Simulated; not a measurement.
**What isotropic strain −0.60 % does to ZnO**

Base system: ZnO in the wurtzite structure (space group P6_3mc, No. 186; a = 3.1869 Å, c = 5.1526 Å).

The change: every lattice vector is shortened by 0.60 %, atoms relaxed at fixed cell.

The values are results of LDA, PAW, 420 eV (scalar-relativistic without spin-orbit coupling), not measurements. Γ-centred 12×12×7 mesh, Fermi–Dirac width 0.05 eV.

| quantity | base | changed | shift |
|---|---|---|---|
| volume per atom | 11.33 Å³ | 11.13 Å³ | -0.20 Å³ |
| space group | P6_3mc (No. 186) | P6_3mc (No. 186) | – |
| shortest interatomic distance | 1.944 Å | 1.932 Å | -0.012 Å |
| energy relative to the base (free energy F) | 0 meV/atom | +1.9 meV/atom | +1.9 meV/atom |
| pressure (mean of the normal stresses, compression positive) | 0.00 GPa | 3.03 GPa | +3.03 GPa |
| band gap (direct, at Γ) | 0.80 eV | 0.83 eV | +0.03 eV |

Cost of the whole job for the changed cell (relaxation, final SCF and bands): roughly 10 core-seconds.

Stability against distortions was not tested.
